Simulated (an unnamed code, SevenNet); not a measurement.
For TiO₂ (Pbca, No. 61), the machine-learned potential SevenNet-l3i5 (trained on PBE and PBE+U data) gives:

- equilibrium volume per atom: 11.03 Å³/atom
- polycrystal shear modulus: 70.6 GPa

Problem. What does r²SCAN (plane waves, PAW; the unnamed code) give for the same quantities?

Solution. 
- equilibrium volume per atom: 10.72 Å³/atom (decreases by 2.8 %)
- Voigt–Reuss–Hill shear modulus: 89.9 GPa (grows by 27 %)

Changes are worked out from the printed values.

Unless a cell is named, each level is at its own relaxed cell (SevenNet-l3i5 11.03, r²SCAN 10.72 Å³/atom).

Caveats: the relaxation could not lower the start's symmetry, so the cell can be a saddle point above a distorted one (SevenNet-l3i5, r²SCAN). The unnamed code's density-functional and Hartree–Fock values are scalar-relativistic unless marked +SOC, with PAW data made under PBE.
